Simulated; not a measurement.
How far PBE and PBEsol part for MgO, pressure −2 GPa

The reference is MgO in the rock salt structure (space group Fm-3m, No. 225; a = 4.254 Å).

(Cell as relaxed with PBE.)

Levels (PAW): PBE (420 eV, no SOC); PBEsol (420 eV, spin-orbit coupling left out).

Each level relaxes its own structure.

| base | PBE | PBEsol |
|---|---|---|
| volume per atom | 9.62 Å³ | 9.35 Å³ |
| lattice parameter a | 8.039 bohr | 7.964 bohr |
| band gap | 4.46 eV | 4.62 eV |

Perturbation: a negative pressure, −2 GPa.

| quantity | PBE | PBEsol |
|---|---|---|
| electron mass | 0.34 mₑ (at Γ) | … |
| shift of the gap caused by the change | -0.13 eV | … |
| band gap | 4.33 eV | … |

Problem. What does PBEsol give?

Solution. 
- electron mass, PBEsol: 0.34 mₑ (at Γ)
- shift of the gap caused by the change, PBEsol: -0.12 eV
- band gap, PBEsol: 4.50 eV

PBE's band gap lies 0.163 eV below PBEsol's; the two agree on the electron mass. Neither level is exact; PBEsol is the comparison here, not a measurement.

Load acts through the strain it causes; cell and atoms are relaxed under it. Masses are band curvatures over ±0.01 Å⁻¹ around the edge. Stability against distortions was not tested. The base started in Pnma and relaxed to Fm-3m at this level.
